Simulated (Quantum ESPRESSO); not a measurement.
Band structure of GePt (P1, 8 atoms in the cell).

```xyz
8
Lattice="5.7560 0.0000 0.0000 0.0000 3.7300 0.0000 0.0000 0.0000 6.1116" Properties=species:S:1:pos:R:3 pbc="T T T"
Ge     4.6902     2.8139     3.5846
Ge     1.0663     0.9058     2.5203
Ge     3.9558     0.9190     0.5383
Ge     1.7943     2.8162     5.5701
Pt     0.0397     2.7979     1.1695
Pt     5.7163     0.9510     4.9294
Pt     2.8584     0.9256     4.2334
Pt     2.9031     2.7908     1.9006
```

Level of theory: LDA (PZ), PSlibrary PAW (LDA) pseudopotentials (plane waves; Quantum ESPRESSO).

Settings: ecutwfc = 45 Ry; ecutrho = 450 Ry; occupations = smearing; smearing = marzari-vanderbilt; degauss = 0.0147 Ry; potentials = {Ge: Ge.pz-n-kjpaw_psl.1.0.0.UPF, Pt: Pt.pz-n-kjpaw_psl.1.0.0.UPF}; K_POINTS = automatic 3 5 3 0 0 0; nbnd = 40; conv_thr = 1e-10 Ry.

The starting cell comes from a database of computed structures (which also holds hypothetical and non-ambient phases and stackings), without a prior relaxation at this level. Its atoms were displaced at random from the sites of space group no. 62. Spin-orbit coupling is off. Spin polarisation is off.

Levels in eV from the Fermi level, bands 25 to 32:
```tsv
point	25	26	27	28	29	30	31	32
Γ	-2.45	-1.42	-1.38	-0.84	0.70	0.89	3.09	3.23
X	-2.48	-2.43	-1.62	-1.57	-0.09	-0.06	2.11	2.13
S	-1.86	-1.86	-1.82	-1.79	0.57	0.59	0.64	0.66
Y	-2.38	-2.35	0.04	0.05	1.27	1.35	2.30	2.33
Z	-1.78	-1.74	0.02	0.07	1.10	1.12	1.79	1.87
U	-2.43	-2.41	-2.11	-2.06	0.52	0.55	1.04	1.05
R	-2.44	-2.42	-2.38	-2.36	2.41	2.44	2.46	2.46
T	-1.30	-1.29	0.72	0.83	1.75	1.79	2.58	2.63
```

Bands cross the Fermi level along this path, so the cell is metallic at this level.
